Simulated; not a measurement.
# SnS2 (1×1) on HfS2 (1×1), started at antiparallel, no shift (HfS2 octahedral (1T); SnS2 octahedral (1T); facing S atop S, which symmetry holds and which is mostly a maximum against sliding; layers strained to one cell)

Levels used, each named beside its values: PBE+D3(BJ) (plane waves to 420 eV, PAW); PBE (plane waves to 420 eV, PAW); r2SCAN (plane waves to 500 eV, PAW); PBE+D3(BJ) with spin-orbit coupling (plane waves to 420 eV, PAW); HSE06 (plane waves to 420 eV, PAW). Geometries and values that name no level are of the first. Values not marked SOC have no spin–orbit coupling. Its k-point mesh 9×9×1, Fermi–Dirac width 0.01 eV. HSE06 ran on meshes of its own (9×9×1); its edges and gaps are taken over the mesh and over extra points off it, mostly where PBE has its edges. A dipole correction is on.

The gap between facing atomic planes is 3.50 Å, the step of the vacuum level across the stack (top less bottom) comes out as -0.08 eV and the in-plane strain of SnS2 against the same sheet relaxed alone is -1.3 %. The interaction energy of the frozen layers is -14.4 meV/Å², the interaction energy without the D3 term at this geometry comes out as +2.6 meV/Å² and the interaction energy at r2SCAN, without a dispersion term, at this geometry is +0.5 meV/Å². The r2SCAN gap over the mesh and listed points off it is 1.43 eV and the spacing and interaction energy when relaxed at plain PBE (a flat surface, so the spacing is loose) is 4.4 Å and -0.5 meV/Å². The PBE gap over the mesh and listed points off it is 1.10 eV, indirect (lowest direct gap 1.80 eV). The valence and conduction edges under the vacuum level of the lower face comes out as 6.36 and 5.26 eV and the HSE06 gap at the same geometry is 1.95 eV. The PBE+SOC gap at the same geometry comes out as 1.04 eV, the valence and conduction offsets, upper less lower, from the shift of the potential inside the sheets is -0.40 and -0.08 eV and the pair of offsets from the separate layers' vacuum levels comes out as -0.32 and 0.00 eV. The alignment comes out as type II (staggered).

```yaml
crystal:
  lattice:
    - [3.61773, 0.00000, 0.00000]
    - [-1.80887, 3.13305, 0.00000]
    - [0.00000, 0.00000, 26.96000]
  atoms:
    - { symbol: S, position: [0.66667, 0.33333, 0.32593] }
    - { symbol: Hf, position: [0.00000, 0.00000, 0.37990] }
    - { symbol: S, position: [0.33333, 0.66667, 0.43377] }
    - { symbol: S, position: [0.33333, 0.66667, 0.56341] }
    - { symbol: Sn, position: [0.00000, 0.00000, 0.61901] }
    - { symbol: S, position: [0.66667, 0.33333, 0.67465] }
```
